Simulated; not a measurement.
Starting geometry of a relaxation of a model of amorphous Hf21O42H4 on hcp Ru (0001), as a machine-learned potential (CHGNet) left it. It is a model cell: composition and starting density were chosen by hand.

```xyz
115
Lattice="8.1642 0.0000 0.0000 0.0000 9.4272 0.0000 0.0000 0.0000 19.7545" Properties=species:S:1:pos:R:3 pbc="T T T"
Ru     1.4363     0.4859     0.1061
Ru     0.0533     2.8435     0.3881
Ru     1.3903     5.1608     0.4246
Ru     0.0213     7.5138     0.3861
Ru     4.1232     0.3690     0.3533
Ru     2.7769     2.7854     0.3759
Ru     4.1272     5.1910     0.4336
Ru     2.6632     7.5796     0.3111
Ru     6.8261     0.4670     0.2821
Ru     5.4944     2.7688     0.2927
Ru     6.8009     5.2261     0.3751
Ru     5.3986     7.5688     0.3545
Ru     0.0166     1.2123     2.3415
Ru     1.3982     3.5971     2.4712
Ru     0.0221     5.9539     2.4883
Ru     1.3614     8.3687     2.4196
Ru     2.7435     1.2200     2.4047
Ru     4.0988     3.6304     2.4577
Ru     2.7519     6.0133     2.4724
Ru     4.0840     8.3007     2.5046
Ru     5.4048     1.2951     2.4768
Ru     6.7779     3.6140     2.4133
Ru     5.4875     5.9827     2.5147
Ru     6.7716     8.3420     2.4074
Ru     1.3594     0.5356     4.5742
Ru     8.1407     2.8188     4.4926
Ru     1.4103     5.1917     4.6209
Ru     0.0022     7.5771     4.5843
Ru     4.0976     0.4501     4.6923
Ru     2.7670     2.8149     4.6273
Ru     4.0799     5.2337     4.6771
Ru     2.7040     7.5543     4.6868
Ru     6.8422     0.5077     4.5481
Ru     5.4228     2.8577     4.6888
Ru     6.8351     5.1756     4.6669
Ru     5.4547     7.5674     4.6902
Ru     8.1521     1.3532     6.7592
Ru     1.3090     3.5827     6.6546
Ru     0.0629     6.0572     6.6603
Ru     1.3831     8.4757     6.6729
Ru     2.7251     1.2913     6.7266
Ru     4.0770     3.7217     6.7707
Ru     2.6404     6.0213     6.8364
Ru     4.0702     8.2794     6.8284
Ru     5.4950     1.2635     6.7296
Ru     6.8606     3.5953     6.7191
Ru     5.4734     5.9689     6.7572
Ru     6.8129     8.4166     6.6836
Hf     2.9242     9.3980    10.4695
Hf     0.5923     7.0572     9.9292
Hf     2.5535     7.3528    17.2968
Hf     0.4491     4.7272    17.5583
Hf     6.4357     7.3480    17.1269
Hf     6.0882     7.4790    13.0672
Hf     3.0998     5.8444    12.2491
Hf     2.7212     8.7070    14.2461
Hf     1.9111     3.7783     9.3258
Hf     5.5477     3.7479    14.0124
Hf     2.8071     2.4074    12.6825
Hf     5.7374     1.2189    11.8283
Hf     4.4151     4.4863    17.4325
Hf     6.8450     1.6982    16.7747
Hf     0.0090     4.3834    12.1636
Hf     5.5142     7.3237     9.8836
Hf     5.7175     4.0044     9.9373
Hf     0.0413     0.9247    13.8724
Hf     7.9555     0.8932     9.5011
Hf     0.3705     6.4463    14.8148
Hf     2.0030     1.5132    16.6485
O      7.9773     4.4545    10.1845
O      2.4209     5.3323    17.5594
O      2.1741     4.1230    11.3440
O      0.2044     0.5593    15.9471
O      6.2404     3.3949    11.9658
O      1.2087     5.7559    13.0813
O      6.4258     9.3881    13.5053
O      3.1391     9.1863    16.2678
O      4.7655     5.6912    11.0655
O      1.3125     8.8314     9.3858
O      3.8982     3.7821     9.1349
O      7.0972     8.3833     9.2393
O      0.7631     8.4037    13.8863
O      3.6332     4.2206    13.4065
O      3.2077     2.9760    16.7657
O      2.3199     6.9561    15.3054
O      1.7681     5.8164     8.9086
O      5.7126     9.3870    16.8268
O      6.6238     7.2700    15.1263
O      4.0943     7.2952    13.4247
O      0.7090     2.7109    12.9853
O      6.6405     5.3998    17.7724
O      2.1570     1.4045    14.5572
O      0.3829     4.6567    15.6200
O      4.0355     8.3566     9.0862
O      5.6409     2.8479    17.8548
O      2.2363     7.3434    11.1315
O      0.3817     7.0355    16.9816
O      4.6423     1.9015    13.4692
O      1.5628     1.8304     9.8912
O      4.4992     6.8216    17.1990
O      0.3812     2.6710    17.4216
O      6.8256     2.3438    14.8854
O      7.7371     0.7544    11.5279
O      5.1058     4.6479    15.6484
O      6.2576     2.0059     9.7961
O      5.0405     8.7251    11.4094
O      3.9012     1.7713    10.9974
O      2.4718     0.2806    12.4243
O      6.0268     5.6809     8.8171
O      7.2215     6.9824    11.3939
O      6.8358     5.3850    13.4658
H      2.1643     0.3658    18.4390
H      7.9506     0.1051    18.9115
H      4.1894     1.1194     7.7524
H      4.7166     9.3908    16.6644
```

Method: PBE, scalar-relativistic without spin-orbit coupling (plane waves to 420 eV, PAW). Sampling: a 2×2×1 Γ-centred mesh; Fermi-Dirac width 0.1 eV; no spin polarisation. The cell may change along c alone.

Bonds are counted up to Ru-Ru 3.21 Å, Ru-Hf 3.28 Å, Ru-O 2.33 Å, Ru-H 1.95 Å, Hf-Hf 3.34 Å, Hf-O 2.58 Å, Hf-H 2.27 Å, O-O 1.58 Å, O-H 1.16 Å, H-H 0.90 Å. Two cations that share two anions don't count as bonded, nor two that share one unless they lie closer than Ru-Ru 3.12 Å, Ru-Hf 3.19 Å, Hf-Hf 3.25 Å.

What does the relaxation do?

The energy falls by 28 meV/atom in 26 steps, and the largest force component goes from 1.62 to 0.015 eV/Å. The calculation finished and met its thresholds. The volume changes by -0.1 %, to 1519.3 Å³ (the energy change holds a step of up to some meV/atom where a fresh plane-wave basis is taken at the new cell). Stress components of up to 1.7 GPa stay. Mean coordination at one set of cut-offs (metal atoms count anions alone where O, N, F or Cl are present; crystal and film together): Ru 0.08 to 0.21, Hf 5.86 to 5.81, O 3.05 to 3.17, H 1.75 to 1.50.

How do the atoms move (Å, apart from the cell's own change and a common shift)?


```json
[
 {"atom": "H112", "dx": "0.68", "dy": "0.88", "dz": "0.55"},
 {"atom": "H114", "dx": "-0.02", "dy": "0.78", "dz": "-0.06"},
 {"atom": "O86", "dx": "-0.29", "dy": "-0.11", "dz": "-0.34"},
 {"atom": "Hf62", "dx": "-0.15", "dy": "-0.13", "dz": "0.41"},
 {"atom": "O103", "dx": "-0.15", "dy": "-0.19", "dz": "-0.34"},
 {"atom": "O71", "dx": "-0.24", "dy": "-0.03", "dz": "0.33"},
 {"atom": "H113", "dx": "0.32", "dy": "-0.22", "dz": "0.05"},
 {"atom": "Hf66", "dx": "-0.16", "dy": "0.01", "dz": "0.34"},
 {"atom": "O101", "dx": "-0.12", "dy": "-0.01", "dz": "0.35"},
 {"atom": "O102", "dx": "-0.18", "dy": "-0.11", "dz": "0.29"},
 {"atom": "O81", "dx": "-0.10", "dy": "-0.05", "dz": "-0.32"},
 {"atom": "O79", "dx": "-0.03", "dy": "-0.09", "dz": "-0.33"},
 {"atom": "O73", "dx": "-0.11", "dy": "-0.02", "dz": "0.30"},
 {"atom": "O77", "dx": "-0.17", "dy": "-0.04", "dz": "0.22"},
 {"atom": "Ru8", "dx": "0.22", "dy": "0.03", "dz": "0.16"},
 {"atom": "O94", "dx": "-0.05", "dy": "0.18", "dz": "-0.18"},
 {"atom": "Hf67", "dx": "-0.10", "dy": "-0.04", "dz": "-0.22"},
 {"atom": "O96", "dx": "-0.13", "dy": "-0.11", "dz": "-0.18"},
 {"atom": "Hf51", "dx": "-0.21", "dy": "-0.02", "dz": "0.13"},
 {"atom": "H115", "dx": "-0.17", "dy": "-0.08", "dz": "0.15"},
 {"atom": "Ru3", "dx": "0.20", "dy": "0.11", "dz": "-0.08"},
 {"atom": "Hf69", "dx": "-0.11", "dy": "-0.05", "dz": "0.21"},
 {"atom": "O110", "dx": "-0.12", "dy": "0.05", "dz": "-0.19"},
 {"atom": "Ru37", "dx": "0.12", "dy": "0.01", "dz": "-0.20"},
 {"atom": "O84", "dx": "-0.20", "dy": "0.04", "dz": "0.12"},
 {"atom": "Hf50", "dx": "-0.14", "dy": "-0.04", "dz": "-0.18"},
 {"atom": "Hf64", "dx": "-0.14", "dy": "0.01", "dz": "-0.18"},
 {"atom": "O90", "dx": "-0.14", "dy": "-0.17", "dz": "0.03"},
 {"atom": "O105", "dx": "-0.11", "dy": "0.00", "dz": "-0.20"},
 {"atom": "O100", "dx": "-0.18", "dy": "-0.10", "dz": "0.08"},
 {"atom": "O91", "dx": "-0.16", "dy": "-0.02", "dz": "0.14"},
 {"atom": "Hf52", "dx": "-0.21", "dy": "-0.01", "dz": "0.03"},
 {"atom": "O87", "dx": "-0.16", "dy": "-0.10", "dz": "0.08"},
 {"atom": "O92", "dx": "-0.12", "dy": "-0.08", "dz": "0.15"},
 {"atom": "O95", "dx": "-0.15", "dy": "0.08", "dz": "0.09"},
 {"atom": "Ru12", "dx": "0.16", "dy": "0.05", "dz": "0.10"},
 {"atom": "O82", "dx": "-0.08", "dy": "0.02", "dz": "0.17"},
 {"atom": "Hf53", "dx": "-0.17", "dy": "-0.06", "dz": "-0.05"},
 {"atom": "O106", "dx": "-0.13", "dy": "-0.07", "dz": "-0.12"},
 {"atom": "Ru43", "dx": "0.14", "dy": "-0.03", "dz": "-0.12"},
 {"atom": "Ru24", "dx": "0.17", "dy": "0.00", "dz": "0.08"},
 {"atom": "O97", "dx": "-0.16", "dy": "-0.07", "dz": "0.06"},
 {"atom": "Ru39", "dx": "0.12", "dy": "-0.13", "dz": "0.04"},
 {"atom": "Ru21", "dx": "0.17", "dy": "0.01", "dz": "-0.04"},
 {"atom": "Hf54", "dx": "-0.11", "dy": "-0.05", "dz": "-0.12"},
 {"atom": "O80", "dx": "-0.02", "dy": "0.12", "dz": "-0.12"},
 {"atom": "O99", "dx": "-0.06", "dy": "-0.10", "dz": "-0.12"},
 {"atom": "Ru1", "dx": "0.11", "dy": "0.00", "dz": "0.11"},
 {"atom": "Hf61", "dx": "-0.16", "dy": "0.02", "dz": "0.00"},
 {"atom": "Ru20", "dx": "0.13", "dy": "0.06", "dz": "0.06"},
 {"atom": "Ru22", "dx": "0.14", "dy": "0.05", "dz": "-0.05"},
 {"atom": "Ru34", "dx": "0.14", "dy": "0.02", "dz": "-0.07"},
 {"atom": "Ru38", "dx": "0.10", "dy": "-0.01", "dz": "-0.11"},
 {"atom": "Hf60", "dx": "-0.04", "dy": "-0.06", "dz": "-0.13"},
 {"atom": "Ru5", "dx": "0.12", "dy": "0.08", "dz": "0.05"},
 {"atom": "Ru7", "dx": "0.09", "dy": "0.10", "dz": "0.06"},
 {"atom": "Ru13", "dx": "0.12", "dy": "0.07", "dz": "0.05"},
 {"atom": "Hf49", "dx": "-0.13", "dy": "-0.04", "dz": "-0.06"},
 {"atom": "Ru2", "dx": "0.11", "dy": "0.01", "dz": "-0.10"},
 {"atom": "Ru4", "dx": "0.10", "dy": "0.09", "dz": "-0.04"},
 {"atom": "Ru29", "dx": "0.12", "dy": "0.07", "dz": "-0.05"},
 {"atom": "Ru47", "dx": "0.14", "dy": "0.00", "dz": "-0.02"},
 {"atom": "Ru32", "dx": "0.13", "dy": "0.05", "dz": "0.01"},
 {"atom": "Ru46", "dx": "0.11", "dy": "0.03", "dz": "-0.09"},
 {"atom": "Ru15", "dx": "0.10", "dy": "0.06", "dz": "-0.07"},
 {"atom": "Ru28", "dx": "0.12", "dy": "0.01", "dz": "0.07"},
 {"atom": "Ru44", "dx": "0.09", "dy": "0.10", "dz": "-0.04"},
 {"atom": "Ru17", "dx": "0.11", "dy": "0.07", "dz": "0.04"},
 {"atom": "O93", "dx": "-0.11", "dy": "-0.08", "dz": "0.02"},
 {"atom": "Ru14", "dx": "0.10", "dy": "0.06", "dz": "-0.07"},
 {"atom": "Ru16", "dx": "0.11", "dy": "-0.03", "dz": "0.07"},
 {"atom": "Ru6", "dx": "0.10", "dy": "0.09", "dz": "0.00"},
 {"atom": "O76", "dx": "0.00", "dy": "-0.03", "dz": "-0.13"},
 {"atom": "Ru19", "dx": "0.11", "dy": "0.01", "dz": "0.07"},
 {"atom": "Ru48", "dx": "0.11", "dy": "-0.02", "dz": "0.06"},
 {"atom": "Hf56", "dx": "-0.09", "dy": "-0.02", "dz": "0.09"},
 {"atom": "Ru26", "dx": "0.11", "dy": "0.06", "dz": "-0.03"},
 {"atom": "Ru25", "dx": "0.12", "dy": "-0.02", "dz": "-0.03"},
 {"atom": "Ru31", "dx": "0.13", "dy": "0.00", "dz": "0.02"},
 {"atom": "Hf63", "dx": "-0.02", "dy": "-0.12", "dz": "-0.02"},
 {"atom": "O85", "dx": "-0.08", "dy": "-0.05", "dz": "0.08"},
 {"atom": "Ru18", "dx": "0.12", "dy": "0.03", "dz": "0.00"},
 {"atom": "Ru35", "dx": "0.10", "dy": "0.05", "dz": "-0.05"},
 {"atom": "O89", "dx": "-0.11", "dy": "-0.02", "dz": "-0.04"},
 {"atom": "Hf57", "dx": "-0.02", "dy": "-0.10", "dz": "-0.07"},
 {"atom": "O72", "dx": "-0.08", "dy": "-0.09", "dz": "-0.02"},
 {"atom": "Ru42", "dx": "0.09", "dy": "-0.07", "dz": "0.04"},
 {"atom": "O109", "dx": "0.09", "dy": "0.01", "dz": "-0.07"},
 {"atom": "O111", "dx": "-0.07", "dy": "-0.05", "dz": "-0.07"},
 {"atom": "Ru36", "dx": "0.11", "dy": "0.02", "dz": "0.01"},
 {"atom": "Ru30", "dx": "0.09", "dy": "0.05", "dz": "-0.04"},
 {"atom": "O107", "dx": "-0.10", "dy": "-0.04", "dz": "-0.04"},
 {"atom": "Hf59", "dx": "-0.04", "dy": "-0.10", "dz": "0.02"},
 {"atom": "O74", "dx": "-0.03", "dy": "-0.09", "dz": "-0.06"},
 {"atom": "Ru10", "dx": "0.06", "dy": "0.09", "dz": "0.01"},
 {"atom": "Ru41", "dx": "0.09", "dy": "0.01", "dz": "-0.06"},
 {"atom": "Ru45", "dx": "0.09", "dy": "0.05", "dz": "-0.03"},
 {"atom": "Ru11", "dx": "0.07", "dy": "0.06", "dz": "-0.05"},
 {"atom": "Ru9", "dx": "0.09", "dy": "0.01", "dz": "0.04"},
 {"atom": "O78", "dx": "-0.06", "dy": "0.04", "dz": "-0.07"},
 {"atom": "Hf58", "dx": "-0.05", "dy": "-0.08", "dz": "0.04"},
 {"atom": "Ru27", "dx": "0.08", "dy": "0.05", "dz": "-0.05"},
 {"atom": "O88", "dx": "-0.08", "dy": "-0.03", "dz": "-0.05"},
 {"atom": "Ru23", "dx": "0.09", "dy": "0.03", "dz": "0.02"},
 {"atom": "O108", "dx": "-0.02", "dy": "-0.09", "dz": "0.02"},
 {"atom": "Hf68", "dx": "-0.07", "dy": "-0.07", "dz": "0.01"},
 {"atom": "Ru40", "dx": "0.07", "dy": "-0.02", "dz": "0.06"},
 {"atom": "Hf55", "dx": "-0.06", "dy": "-0.05", "dz": "-0.04"},
 {"atom": "O98", "dx": "-0.03", "dy": "-0.08", "dz": "-0.02"},
 {"atom": "O83", "dx": "0.01", "dy": "-0.05", "dz": "-0.07"},
 {"atom": "Ru33", "dx": "0.08", "dy": "0.00", "dz": "0.02"},
 {"atom": "O75", "dx": "-0.07", "dy": "-0.03", "dz": "-0.02"},
 {"atom": "O70", "dx": "-0.03", "dy": "-0.06", "dz": "-0.03"},
 {"atom": "Hf65", "dx": "0.02", "dy": "0.00", "dz": "-0.06"},
 {"atom": "O104", "dx": "-0.05", "dy": "-0.03", "dz": "0.02"}
]
```
